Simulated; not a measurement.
PbTiO3, response to strain

The parent structure is PbTiO₃ in the cubic perovskite structure (space group Pm-3m, No. 221).

```
CELL_PARAMETERS angstrom
      3.96644     0.00000     0.00000
      0.00000     3.96644     0.00000
      0.00000     0.00000     3.96644
ATOMIC_POSITIONS crystal
  Pb 0.00000 0.00000 0.00000
  Ti 0.50000 0.50000 0.50000
  O  0.00000 0.50000 0.50000
  O  0.50000 0.50000 0.00000
  O  0.50000 0.00000 0.50000
```

Cartesian axes are those of the cell as printed.

Strains are applied to the cell and any free atomic positions relax; under stress the whole cell relaxes.

Level of theory: PBE, spin-orbit coupling left out.

Candidates:
(a) uniaxial strain ε_xx = +2.46 %
(b) uniaxial stress, 2 GPa compression along x
(c) isotropic strain +1.26 %

Before the change:

| Quantity | Value |
|---|---|
| Band gap | 1.66 eV |

### Question
Order them by band gap, highest first.

### Answer
(c) isotropic strain +1.26 % (1.69 eV), (a) uniaxial strain ε_xx = +2.46 % (1.62 eV), (b) uniaxial stress, 2 GPa compression along x (1.60 eV)

Spin-orbit coupling, missing from the scalar runs, can matter with Pb. Beyond what the load breaks, stability against distortions was not tested. The final runs are not spin-polarised. Many cubic perovskites are stable only at high temperature; tilts and polar distortions were not tested. This is not the structure that PbTiO3 has at room temperature and ambient pressure.
